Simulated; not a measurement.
Take Pt in the fcc (Cu type) structure (space group Fm-3m, No. 225; a = 3.940 Å) as the base.

The other end (x = 1) is Os in the fcc (Cu type) structure (space group Fm-3m, No. 225; a model cell): 14.07 Å³/atom, gap zero; this end may not be an ambient phase.

The values are results of DFT with r2SCAN, PAW potentials and a 500 eV plane-wave cutoff, scalar-relativistic without spin-orbit coupling, not measurements.

Base values:

The volume per atom comes out as 15.29 Å³ and the band gap is zero.

It is then changed as follows: Os replaces 50.0 % of the Pt, ordered in a cell of 4 atoms (starting symmetry C2/m) and fully relaxed.

Tabulated Pauling electronegativity and covalent radius: Pt 2.28, 1.36 Å; Os 2.20, 1.44 Å.

Starting cell:

```
CELL_PARAMETERS angstrom
      0.00000    -1.94346    -1.94346
     -1.94346    -1.94346     3.88692
     -3.88692     1.94346    -1.94346
ATOMIC_POSITIONS crystal
  Os 0.00000 0.00000 0.00000
  Pt 0.50000 0.00000 0.50000
  Pt 0.75000 0.50000 0.25000
  Os 0.25000 0.50000 0.75000
```

### Question
How does this affect the mixing energy?

### Answer
The mixing energy comes out as +0.06 eV/atom (to 0.01 eV only: unlike meshes or grids).

### Question
What happens to the volume per atom?

### Answer
The volume per atom decreases by 0.697 Å³ to 14.60 Å³.

### Question
Estimate the effect on the band gap.

### Answer
The band gap is still zero.

Each cell is one ordered arrangement of few atoms, which overstates ordering effects compared with a random alloy. No phonon test of stability was made. The final runs are not spin-polarised. This is not the structure that Os has at room temperature and ambient pressure.
